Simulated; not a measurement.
A run: grey As, restacked (one layer a cell, next layer shifted by 2(a₁+a₂)/3, start R-3m), which gives back the ordinary grey arsenic structure; r2SCAN+rVV10 (PAW, no spin-orbit coupling).

Input:

Input:
```yaml
crystal:
  lattice:
    - [1.880473957, 1.0856921453, 3.5783491293]
    - [-1.880473957, 1.0856921453, 3.5783491293]
    - [0, -2.1713842906, 3.5783491293]
  atoms:
    - { symbol: As, position: [0.2740082841, 0.2740082841, 0.2740082841] }
    - { symbol: As, position: [0.7259917159, 0.7259917159, 0.7259917159] }
basis: { ecutwfc: 500, ecutrho_ratio: 4, xc_grid: 4, fft_grid_basis: typed }
kpoints: { mp_grid: { grid: [15, 15, 15] } }
hamiltonian:
  xc: r2scan
  dispersion: rvv10
  pseudopotentials: { kind: paw }
scf: { occupations: { method: fermi_dirac, width: 0.05 }, convergence: { dr2_threshold: 0.0000000002 } }
output: { forces: true, stress: true }
checkpoint: { write: state.ck, write_every: 1000 }
```

Output (explanatory and most iteration lines left out):

```
Pseudopotential: As, paw, valence charge 15
Crystal: 2 atoms, lattice volume = 43.834 Å³
Basis set: ecut = 500 eV, 1117 PW (Γ), exchange–correlation on 128×128×128 points (64 copies of the dense FFT grid, shifted against one another)
Bands: 19, of which v1, the nominal top of the filled ones, is band 15 counted from 1 (14 counted from 0)
Symmetry: 12 space group operations
Space group: R-3m (ITA 166), of the structure as read, at distance tolerance 3.5e-5 Å
k-points: 344 of 3375
Functional: x = r2scan, c = r2scan + rvv10(b = 11.95, C = 0.0093); τ floored in thin density (d = 2e-4 eV/Å³)
SCF iter   1: F=—  HF=-9726.653289 eV  |F-HF|=—  |Δ(HF+E_count)|=         —  Δρ=3.71e-3  dr2=5.96e-3  dr2_τ=2.49e-3  ethr=1.77e-3  ⟨swp⟩=5.6  Hψ=31169  notcnv=0
SCF iter   2: F=—  HF=-9726.662321 eV  |F-HF|=—  |Δ(HF+E_count)|=   9.03e-3  Δρ=2.45e-3  dr2=2.84e-3  dr2_τ=1.62e-5  ethr=1.99e-5  ⟨swp⟩=2.0  Hψ=15824  notcnv=0
SCF 1 converged in 9 iterations: F = -9726.662198 eV  dr2 = 9.12e-11
SCF converged after 9 iterations
Free energy (F): -9726.662198 eV
Internal energy: -9726.660838 eV  (E = F + TS)
E sigma→0 (E₀):  -9726.661518 eV
Entropy (-TS):   -0.001360 eV (-0.680 meV/atom)
Fermi energy:    10.537207 eV
--- Forces (eV/Å), atoms counted from 1 ---
  atom   1  As    -0.00000000     0.00000000    -0.00012828
  atom   2  As    -0.00000000    -0.00000000     0.00012828
--- Stress (GPa, compression-positive) ---
        0.000459       0.000000       0.000000
        0.000000       0.000459      -0.000000
       -0.000000       0.000000       0.001258
  P = ⅓ Tr σ = 0.0007 GPa (0.007 kbar)
```

Each relaxation kept the symmetry of its starting cell; stability was not tested.
